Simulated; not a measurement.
For Ta (model structure, started from the fcc type, Fm-3m, No. 225, 1 atoms in the cell), PBEsol (PAW) gives:

| Item | Value |
|---|---|
| equilibrium lattice constant a | 4.176 Å |
| cohesive energy | 8.69 eV/atom |

**Question.** What does r²SCAN+rVV10 (PAW) give for the same quantities?

**Answer.** 
- lattice constant a: 4.196 Å (increases by 0.5 %)
- cohesive energy: 8.09 eV/atom (shrinks by 0.60 eV/atom)

Changes are worked out from the printed values.

Unless a cell is named, each level is at its own relaxed cell (PBEsol 18.21, r²SCAN+rVV10 18.46 Å³/atom).

Levels without +SOC leave out spin–orbit coupling, which shifts energies and cells of such heavy elements.

The program's density-functional and Hartree–Fock values are scalar-relativistic unless marked +SOC, with PAW data made under PBE.

A model structure was made by putting elements into a prototype or built by hand; it is no filed structure, need not be a known phase, and can be a saddle point held by its symmetry.
